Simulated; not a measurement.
**TaS2 under a change: uniaxial strain ε_zz = +1.49 %**

The reference is TaS2 in the CdI2 type structure (space group P-3m1, No. 164; a = 3.331 Å, c = 5.785 Å; layered, stacked along the Cartesian z axis; relaxed with 0.1 eV smearing). Axes: x lies along a and z along c of the hexagonal cell.

One thing is altered: uniaxial strain ε_zz = +1.49 %, all other strain components held at zero; the atoms relax in the strained cell.

Computed with PBE-D3(BJ), no SOC. Γ-centred 20×20×10 mesh, Fermi–Dirac width 0.1 eV.

```csv
quantity,base,changed,shift
volume per atom,18.53 Å³,18.81 Å³,+0.28 Å³
shortest interatomic distance,2.466 Å,2.467 Å,+0.001 Å
energy relative to the base (free energy F),0 meV/atom,+0.7 meV/atom,+0.7 meV/atom
"pressure (mean of the normal stresses, compression positive)",0.0 GPa,-0.3 GPa,-0.3 GPa
band gap,zero,zero,–
largest internal atomic displacement,–,0.021 Å,–
"stress (xx, yy, zz, yz, xz, xy; compression positive)",–,"(-0.1, -0.1, -0.8, 0.0, 0.0, 0.0) GPa",–
```

Cost of the whole job for the changed cell (relaxation, final SCF and bands): about 90 core-seconds (a rough figure).

These are undistorted 1T cells of three atoms. Real 1T-TaS2 forms a charge-density-wave superstructure at low temperature, which such a cell cannot show, so the zero gap belongs to the undistorted structure. Phonons were not computed. All final runs are without spin polarisation. An odd electron count without spin: TaS2.
